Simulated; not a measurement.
Response to strain in CrCuO2

The parent structure is CrCuO2 (space group R-3m, No. 166; a = 3.0127 Å, c = 17.1117 Å (hexagonal axes); ferromagnetic). Axes: x lies along a and z along c of the hexagonal cell.

Strains are applied to the cell and any free atomic positions relax; under biaxial strain the out-of-plane vector relaxes too.

Calculations: PBE/PAW, scalar-relativistic without spin-orbit coupling.

Notes on the quantities. energy relative to the base: free energy F.

| change | gap character | band gap | energy relative to the base | smallest direct gap |
|---|---|---|---|---|
| base | indirect, S₂–F (12 % along) → k = (0.077, 0.385, 0.385) in the run's primitive reciprocal basis | 1.08 eV | 0 meV/atom | 1.29 eV |
| biaxial strain −2.79 %, plane normal [001], relaxed out of plane | indirect, H₂ → L | 0.97 eV | +14 meV/atom | 1.17 eV |
| biaxial strain −1.86 %, plane normal [001], relaxed out of plane | indirect, S₂–F (12 % along) → L | 1.06 eV | +6.0 meV/atom | 1.21 eV |
| isotropic strain −1.36 % | indirect, S₂–F (13 % along) → L | 1.07 eV | +10 meV/atom | 1.34 eV |
| isotropic strain +5.17 % | – | 0.90 eV | +119 meV/atom | 1.13 eV |
| uniaxial strain ε_xx = −2.11 % | indirect, k = (0, 0.385, -0.385) in the run's primitive reciprocal basis → k = (0.462, 0.462, 0.154) in the run's primitive reciprocal basis | 1.07 eV | +3.8 meV/atom | 1.27 eV |
| uniaxial strain ε_yy = −2.57 % | indirect, C₂–Y₂ (25 % along) → V₂ | 1.06 eV | +5.6 meV/atom | 1.27 eV |
| tensor shear ε_xy = −2.06 % | indirect, k = (0, 0.385, -0.385) in the run's primitive reciprocal basis → k = (0.462, 0.154, 0.462) in the run's primitive reciprocal basis | 1.02 eV | +4.7 meV/atom | 1.27 eV |

Stability against distortions was not tested. No Hubbard U is applied and the magnetic state is the run's own (CrCuO2 ferromagnetic); small cells can't hold the antiferromagnetic order that many such compounds have, so gaps and moments can be off. A gap here joins edges of opposite spin (a spin-flip gap). Labels are those of the standard path for the cell's own space group.
